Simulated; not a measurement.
Subject: the formation energy of AlAs (wurtzite, P6₃mc) from the elements. Reaction: As (R-3m) + Al (fcc) → AlAs (wurtzite). Negative: the products are lower in energy. The value is per atom of the solid.

AlAs (wurtzite, P6₃mc), 4 atoms in the cell, strained: lattice held at the given values; this is a cell whose start was taken from, or built on, an entry of a structure database, and that this text hasn't matched to a measured one, k-point mesh 9×9×5 on the run's own vectors.
```
AlAs
1.0
    4.00239     0.00000     0.00000
   -2.00119     3.46617     0.00000
    0.00000     0.00000     6.57780
Al As
2 2
Direct
  0.33333   0.66667   0.00077
  0.66667   0.33333   0.50077
  0.33333   0.66667   0.37523
  0.66667   0.33333   0.87523
```

As (R-3m), 2 atoms in the cell, k-point mesh 12×12×12 on the run's own vectors. Conventional cell: a = 3.7842 Å, b = 3.7842 Å, c = 10.1021 Å, α = 90.00°, β = 90.00°, γ = 120.00°.

Al (fcc, Fm-3m), 1 atom in the cell, k-point mesh 26×26×26 on the run's own vectors. Conventional cell: a = b = c = 3.983 Å, α = β = γ = 90.00°.

Plane-wave PAW calculations with the program, its PAW set soft_1, cutoff 420 eV. The structures are at rest with PBE+D3(BJ), within the held lattices; other levels are single points on them. HSE06 runs on coarser k-point meshes, mended by the PBE difference between the two meshes. Some cells are metallic or hold partly filled levels, where a hybrid on a coarse mesh is less sure. Neutral cells; Fermi-Dirac smearing of at most 0.10 eV in the solids, energies taken to zero width. The lattices are those relaxed with PBE+D3(BJ) or held as stated, so at other levels the solids can be strained, which adds to the spread. A dispersion term (D3(BJ), or D4 for r2SCAN) was computed beside these levels and is taken off wherever the name lacks it. Space groups of crystals are read within 0.01 Å. Nuclei at rest; no vibrational terms.

Q: What value does PBE give?

A: -0.49 eV/atom, for As (R-3m) + Al (fcc) → AlAs (wurtzite).

Q: What do the other levels give, and how wide is the spread?

A: 
```json
[
 {"Functional": "HSE06", "value (eV/atom)": "-0.64", "less PBE": "-0.15"}
]
```

The levels shown span 0.15 eV/atom, from HSE06 (-0.64) to PBE (-0.49).
